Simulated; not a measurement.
Effect of uniaxial strain ε_zz = +5.87 % on MoS2

Base system: MoS2 in the 3R-MoS2 type structure (space group R3m, No. 160; layered, stacked along the Cartesian z axis).

```xyz
3
Lattice="1.5579 0.8994 5.7859 -1.5579 0.8994 5.7859 0.0000 -1.7989 5.7859" Properties=species:S:1:pos:R:3 pbc="T T T"
Mo     0.0000     0.0000     0.0007
S      0.0000     0.0000    13.1304
S      0.0000     0.0000    10.0118
```

Cartesian axes are those of the cell as printed.

The change: the cell is stretched by 5.87 % along z with no lateral relaxation; the atoms relax in the strained cell.

The values are results of PBEsol-D3(BJ) (PAW, without spin-orbit coupling), earlier PAW set, not measurements. k-mesh 12×12×12 (Γ-centred); smearing 0.05 eV (Fermi–Dirac).

| quantity | base | changed | shift |
|---|---|---|---|
| volume per atom | 16.21 Å³ | 17.17 Å³ | +0.952 Å³ |
| space group | R3m (No. 160) | R3m (No. 160) | – |
| energy relative to the base (free energy F) | 0 meV/atom | +11 meV/atom | +11 meV/atom |
| band gap | 0.50 eV | 0.86 eV | +0.36 eV |
| gap character | indirect, T → Γ–S₀ (56 % along) | indirect, T → Γ–S₀ (56 % along) | – |
| smallest direct gap | 1.87 eV | 1.90 eV | +0.03 eV |
| width of the top valence band | 2.06 eV | 1.82 eV | -0.24 eV |
| largest internal atomic displacement | – | 0.084 Å | – |
| stress (xx, yy, zz, yz, xz, xy; compression positive) | – | (-0.86, -0.86, -3.09, 0.00, 0.00, 0.00) GPa | – |

Final structure:

```
MoS2
1.0
    1.55787     0.89944     6.12550
   -1.55787     0.89944     6.12550
    0.00000    -1.79888     6.12550
Mo S
1 2
Direct
  0.00001   0.00001   0.00001
  0.75192   0.75192   0.75192
  0.58138   0.58138   0.58138
```

No phonon test of stability was made.
